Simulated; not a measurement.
The size of the site moment on Cr in a series of structures.

Cell A: Cr (bcc, Im-3m), 2 atoms in the cell; moments up on 1 and down on 1 atoms, k-point mesh 20×20×20 on the run's own vectors.
```
CELL_PARAMETERS angstrom
      2.86417     0.00000     0.00000
      0.00000     2.86417     0.00000
      0.00000     0.00000     2.86417
ATOMIC_POSITIONS crystal
  Cr 0.00000 0.00000 0.00000
  Cr 0.50000 0.50000 0.50000
```
Directions of the spins with PBE, in the order of the atoms (0 for none): + -.

Cell B: Cr (bcc, Im-3m), 16 atoms in the cell; the same crystal as A, but started from a mixed pattern of up and down moments instead of A's alternating order, k-point mesh 8×8×8 on the run's own vectors.
```cif
data_Cr2
_chemical_formula_sum 'Cr2'
_space_group_name_H-M_alt 'Im-3m'
_space_group_IT_number 229
_space_group_name_Hall '-I 4 2 3'
_cell_length_a 2.84850
_cell_length_b 2.84850
_cell_length_c 2.84850
_cell_angle_alpha 90.000
_cell_angle_beta 90.000
_cell_angle_gamma 90.000
loop_
_atom_site_label
_atom_site_type_symbol
_atom_site_symmetry_multiplicity
_atom_site_Wyckoff_symbol
_atom_site_fract_x
_atom_site_fract_y
_atom_site_fract_z
_atom_site_occupancy
Cr1 Cr 2 a 0.00000 0.00000 0.00000 1
```
(The calculation used a cell of 16 atoms; values per cell refer to that cell.)

Computed with an electronic-structure code (plane waves, PAW), the program's default PAW set, cutoff 420 eV, 500 eV for r2SCAN. The structures are at rest with PBE; other levels are single points on them. Neutral cells; Fermi-Dirac smearing of at most 0.10 eV in the solids, energies taken to zero width. The lattices are those relaxed with PBE, so at other levels the solids can be strained, which adds to the spread. No structure search was made; lower ones may exist. Spin states are those reached from the starting moments, not proven ground states. A dispersion term ran beside these levels; it doesn't touch the electrons. Spin density integrated in a sphere around each atom; mean over the atoms, with the range where they differ.

Task: What does PBE give for the size of the site moment on Cr of each cell (μB)?

Result: 
```json
[
 {"system": "A", "PBE": "0.95"},
 {"system": "B", "PBE": "0.00"}
]
```

With PBE the value of A exceeds that of B by 0.95 μB. This comes from the starting moments, not from a different structure: B lost its moments and ended non-magnetic, while A kept its antiferromagnetic order. The non-magnetic state lies slightly higher in energy per atom, so B's zero isn't PBE's ground-state moment for Cr.

Task: How do the other levels compare?

Result: 
| cell | r2SCAN |
|---|---|
| A | 2.05 |
| B | 0.00 |

With r2SCAN the value of A exceeds that of B by 2.05 μB. Here too B ended in the non-magnetic state, which lies higher in energy per atom than A's antiferromagnetic one, so its zero isn't r2SCAN's ground-state moment for Cr.

The program is an electronic-structure code.
